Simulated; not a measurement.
A calculation on SnO₂ (Pa-3, No. 205, 12 atoms in the cell; start mp-697; a measured phase of this formula has another space group) returned lattice constant a 5.068 Å, cohesive energy 5.78 eV/atom.

Which level of theory produced these numbers?
A) r²SCAN
B) PBE-D3(BJ)
C) LDA
D) PBEsol

C, LDA

The others give: r²SCAN 5.101 Å, 4.75 eV/atom; PBE-D3(BJ) 5.140 Å, 4.88 eV/atom; PBEsol 5.112 Å, 5.10 eV/atom.

Unless a cell is named, each level is at its own relaxed cell (LDA 10.85, PBE-D3(BJ) 11.32, PBEsol 11.13, r²SCAN 11.06 Å³/atom).

Caveats: the relaxation could not lower the start's symmetry, so the cell can be a saddle point above a distorted one (r²SCAN, PBE-D3(BJ), PBEsol, LDA). The program's density-functional and Hartree–Fock values are scalar-relativistic unless marked +SOC, with PAW data made under PBE.

A start named mp-… is a Materials Project structure, which need not be a measured phase.
